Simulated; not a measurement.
Structures of equal composition on the (110) surface of silicon: Ge on one of 2 surface atoms, no caps; Ge on one of 2 atoms of the third shell, no caps; Ge on one of 2 atoms under the surface, no caps. The slabs share one bottom face, and each structure is named by its start. These are constructed structures in small cells; real faces may alloy, dewet or reconstruct in larger ones, and not all known structures of the face are among them. Slabs of about 16 Å, Fermi-Dirac smearing of 0.025 eV. Bottom of the slabs: built like the top, H on every dangling bond, free. Relaxed from the named starts with such symmetry as they have, on meshes of like density; energies extrapolated to zero smearing; spin only where a row says so; no spin-orbit coupling, no U. Brackets mark spin-polarised runs, whose order is one that fits the cell. Where a second, spin-polarised start was run, the lower counts.

All values below come from PBE (plane waves to 420 eV, PAW).

Task: Order them by energy per 1x1 cell (lowest first) at the level PBE.

Result: Ge on one of 2 surface atoms, no caps (0.000 eV, no gap on the mesh), Ge on one of 2 atoms of the third shell, no caps (0.324 eV (like top atoms buckled by 0.7 Å), gap of only 0.03 eV on the mesh), Ge on one of 2 atoms under the surface, no caps (0.336 eV (like top atoms buckled by 0.8 Å), no gap on the mesh). The last two are nearly tied: a denser mesh or the opposite buckling could swap them. Only the preference for Ge in the surface layer is clear.
